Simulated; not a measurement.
**KNbO3, pressure series**

Base system: KNbO$_{3}$ (space group P4mm, No. 99; a = 3.9750 Å, c = 4.1102 Å).

Cell and atoms are relaxed at each pressure.

Computed with r2SCAN (PAW, no spin-orbit coupling), earlier PAW set.

Candidates:
(a) pressure −2 GPa
(b) pressure 22.5 GPa
(c) pressure 15 GPa

Before the change:

| Property | Value |
|---|---|
| Band gap | 2.01 eV |

Q: Order them by band gap, lowest first.

A: (a) pressure −2 GPa (2.00 eV), (c) pressure 15 GPa (2.12 eV), (b) pressure 22.5 GPa (2.18 eV)

Load acts through the strain it causes; cell and atoms are relaxed under it. No phonon test of stability was made. No other phases were tried under pressure. This is not the structure that KNbO3 has at room temperature and ambient pressure.
